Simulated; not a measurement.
A calculation on WBr₆ (R-3, No. 148; cell taken from a computed entry) returned lattice constant a 6.451 Å, lattice parameter c 17.639 Å, equilibrium volume per atom 30.27 Å³/atom.

Task: Which level of theory produced these numbers?
A. PBEsol
B. PBE-D3(BJ)
C. r²SCAN
D. r²SCAN-D4

Result: D, r²SCAN-D4

The others give: PBEsol 6.412 Å, 17.310 Å, 29.35 Å³/atom; PBE-D3(BJ) 6.395 Å, 17.490 Å, 29.50 Å³/atom; r²SCAN 6.560 Å, 17.897 Å, 31.77 Å³/atom.

Unless a cell is named, each level is at its own relaxed cell (PBE-D3(BJ) 29.50, PBEsol 29.35, r²SCAN 31.77, r²SCAN-D4 30.27 Å³/atom).

Caveats: the cell comes from a level without a dispersion term, which matters for the spacing of layers, chains or molecules (PBEsol, r²SCAN); the relaxation could not lower the start's symmetry, so the cell can be a saddle point above a distorted one (PBEsol, PBE-D3(BJ), r²SCAN, r²SCAN-D4). The program's density-functional and Hartree–Fock values are scalar-relativistic unless marked +SOC, with PAW data made under PBE.
